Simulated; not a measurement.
System: interstitial H in Al2ZnTe4 (I-4) (charge state +1). These are PBE, PAW (plane waves to 420 eV) values and carry that method's errors.

56-site cell at the relaxed PBE lattice, the Γ point alone, smearing 0.01 eV, spin-restricted, no finite-size correction. Energies are static. Spin-orbit coupling is left out. The charge state is imposed; whether it is stable for some Fermi level was not computed. Sites that were not tried may lie lower.

Barriers: single points on a 2×2×2 k-point mesh shifted by half a step at the bands' geometries (they differ from the bands' own by up to 0.05 eV, and are uncertain by about as much).

A. a concerted move, in which H travels most; the atom moves 2.50 Å along (-0.20, -0.34, -0.06) of the unit cell; the moving atom starts with neighbours Te at 1.70 Å and ends with Te at 1.70 Å; saddle order not checked.
B. a concerted move, in which H travels most; the atom moves 3.37 Å along (-0.54, -0.14, 0.00) of the unit cell; the moving atom starts with neighbours Te at 1.70 Å and ends with Te at 1.70 Å; saddle order not checked, on a symmetry element.

A band can be held on a symmetry element, so unchecked saddle points there may be too high.

**Question.** Put the candidates in order of forward barrier, lowest first, for PBE, PAW.

**Answer.** A (0.44 eV), B (0.69 eV)
